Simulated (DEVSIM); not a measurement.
Structure: Au/ZrO2/SiO2/n-Si capacitor, at 300 K.

```csv
layer (left to right),material,thickness (nm),Nd (cm⁻³)
1,ZrO2,2.70,-
2,SiO2,0.710,-
3,Si,3400,2.8e16
```

Metal gate on the left, work function 5.1 eV. Fixed charge at the semiconductor interface 1.3e11 cm⁻² (in units of +e); no interface traps.

Constants are typed, rounded textbook-type inputs, not results; the design itself was drawn at random and stands for no fabricated device. Values at 300 K.

| parameter | ZrO2 | SiO2 | Si |
|---|---|---|---|
| gap (eV) | 5.7 | 9 | 1.124 |
| affinity (eV) | 2.6 | 0.9 | 4.05 |
| permittivity | 25 | 3.9 | 11.7 |
| Nc (cm⁻³) | - | - | 2.86e19 |
| Nv (cm⁻³) | - | - | 3.1e19 |

Model (solved in DEVSIM): 1D Poisson equation in equilibrium, Boltzmann statistics, complete ionisation; no quantum confinement or tunnelling. Metal contacts follow the ideal Schottky-Mott rule: no Fermi-level pinning, no interface dipoles.

The ZrO2 thickness was swept, all else fixed.

```csv
ZrO2 thickness (μm),capacitance of the dielectric stack (μF/cm²)
0.0011,3.92
0.0015,3.66
0.0019,3.43
0.0023,3.23
0.0027,3.05
0.0032,2.86
```

From the first row to the last the capacitance of the dielectric stack goes from 3.92 to 2.86.
